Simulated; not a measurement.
For PbS (Cmcm, No. 63, 4 atoms in the cell; start mp-1018115; a TlI-type structure, not rock-salt galena, the stable phase at ambient conditions), PBEsol (plane waves, PAW) gives:

```
Quantity               Result
---------------  ------------
cohesive energy  3.88 eV/atom
band gap              0.97 eV
```

Q: What does r²SCAN+rVV10 (plane waves, PAW) give for the same quantities?

A: 
- cohesive energy: 3.74 eV/atom (falls by 0.14 eV/atom)
- band gap: 1.33 eV (goes up by 0.36 eV)

Changes are worked out from the printed values.

Unless a cell is named, each level is at its own relaxed cell (PBEsol 25.14, r²SCAN+rVV10 25.80 Å³/atom).

Levels without +SOC leave out spin–orbit coupling, which shifts energies and cells of such heavy elements.

Spin–orbit coupling is included only where a level's name says +SOC; with heavier elements it mostly lowers gaps and can invert bands. Density-functional gaps are differences of (generalised) Kohn–Sham levels.

Caveats: the relaxation could not lower the start's symmetry, so the cell can be a saddle point above a distorted one (PBEsol, r²SCAN+rVV10). The program's density-functional and Hartree–Fock values are scalar-relativistic unless marked +SOC, with PAW data made under PBE.

A start named mp-… is a Materials Project structure, which need not be a measured phase.
